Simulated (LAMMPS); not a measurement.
LAMMPS 22 Jul 2025, classical MD, COMB3 (ffield.comb3): TiO2, 1296 atoms.

```yaml
task: MD, nve
potential: COMB3, ffield.comb3 lib.comb3
copies_of_the_repeat_unit: 6×6×6
shape (slab and sphere leave vacuum in the box): bulk
temperature: 800 K
steps: 60
timestep: 0.5 fs
neighbor_skin: 2 Å
neigh_modify: every 1 delay 0 check yes
thermo: 100
steps_between_charge_equilibrations: 10
newton: on (default)
atom_modify sort (bins of 2 Å where set): 1000 (default)
comm_style: brick (default)
box: 27.6 × 27.6 × 17.8 Å
start: generated rutile lattice, warmed in an untimed run
compared_values: energy and forces of the first step, drift over the run
```

It runs on a single node (Arm Neoverse V2, 96 cores on 1 socket, no SMT, 1 L3 cache group).

Each set of copies ran two to five times on the otherwise empty node; times are medians from launch to the last exit. Unless noted, each process is bound to its own block of adjacent cores. The build: PyPI wheel: MPICH, OPENMP and OPT packages; another build can shift the numbers. Scratch files lie in a memory file system. A preparatory run goes ahead and isn't timed.

Ways to fill 88 cores (the node offers 329 GiB):
- 8 copies of 11 ranks
- 22 copies of 4 ranks
- 88 copies of 1 rank
- 88 ranks
- 4 copies of 22 ranks
- 2 copies of 44 ranks
- 44 copies of 2 ranks

Which packing maximises jobs per hour, and what does it cost in the time of one job?

88 copies of 1 rank: 14000 jobs an hour; within 8 % of it: 44 copies of 2 ranks. At the low end 88 ranks gives 3100. One job is done soonest with 88 ranks (1.2 s against 22 s).

```json
[
 {"way": "88 copies of 1 rank", "time till all copies end": "22 s", "jobs an hour": "14000", "memory in all, scratch files included": "4.4 GiB"},
 {"way": "44 copies of 2 ranks", "time till all copies end": "12 s", "jobs an hour": "13000", "memory in all, scratch files included": "3.7 GiB"},
 {"way": "22 copies of 4 ranks", "time till all copies end": "6.3 s", "jobs an hour": "13000", "memory in all, scratch files included": "3.1 GiB"},
 {"way": "8 copies of 11 ranks", "time till all copies end": "3.2 s", "jobs an hour": "8900", "memory in all, scratch files included": "3.0 GiB"},
 {"way": "4 copies of 22 ranks", "time till all copies end": "2.0 s", "jobs an hour": "7300", "memory in all, scratch files included": "2.6 GiB"},
 {"way": "2 copies of 44 ranks", "time till all copies end": "1.5 s", "jobs an hour": "4700", "memory in all, scratch files included": "2.4 GiB"},
 {"way": "88 ranks", "time till all copies end": "1.2 s", "jobs an hour": "3100", "memory in all, scratch files included": "2.3 GiB"}
]
```
